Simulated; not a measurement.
Band offsets of InP less GaAs at a (001) junction, both in the zinc blende type on the lattice of Ge, left-anion interfaces, from a 6/6 superlattice relaxed at PBE. Every level ran on that geometry; hybrids on coarser meshes.

Methods: PBE (plane waves to 420 eV, PAW); HSE06 (plane waves to 420 eV, PAW); HSE06 with spin-orbit coupling (plane waves to 420 eV, PAW). Geometries and values that name no level are of the first. Values not marked SOC have no spin–orbit coupling; PBE gaps are too small against experiment. Its k-point mesh 8×8×1, Fermi–Dirac width 0.01 eV. HSE06 ran on meshes of its own (5×5×4, 5×5×3, 4×4×1, 4×4×3); its edges and gaps are taken over the mesh and over extra points off it, mostly where PBE has its edges.

| level | valence offset (eV) | conduction offset (eV) | alignment |
|---|---|---|---|
| PBE | -0.16 | +0.22 | type I |
| HSE06 edges, PBE line-up | [?] | [?] | [?] |
| HSE06 | [?] | [?] | – |
| HSE06+SOC | [?] | [?] | [?] |

What belongs in the gaps?


- HSE06 edges, PBE line-up, valence offset (eV): -0.19
- HSE06 edges, PBE line-up, conduction offset (eV): +0.13
- HSE06 edges, PBE line-up, alignment: type I
- HSE06, valence offset (eV): -0.22
- HSE06, conduction offset (eV): +0.09
- HSE06+SOC, valence offset (eV): -0.29
- HSE06+SOC, conduction offset (eV): +0.09
- HSE06+SOC, alignment: type I

Against the last row, PBE's valence offset differs by +0.13 eV and its conduction offset by +0.13 eV (PBE less that row).
